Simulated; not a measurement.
**Planar faults of Si**

In-plane lattice held at the perfect crystal's; energies per fault against the perfect crystal. Materials are held in the type named, stable or not.

Method: PBE (plane waves to 420 eV, PAW). Spin–orbit coupling is left out; PBE gaps are too small against experiment.

```csv
fault,layers in the cell,energy (mJ/m²),excess height (Å)
I2 fault in 2H,14,-66,-0.04
intrinsic fault in 3C,11,45,+0.03
extrinsic fault in 3C,10,33,+0.03
E fault in 2H,11,-93,-0.07
I1 fault in 2H,10,-37,-0.02
twin boundary in 3C,10,14,+0.01
```
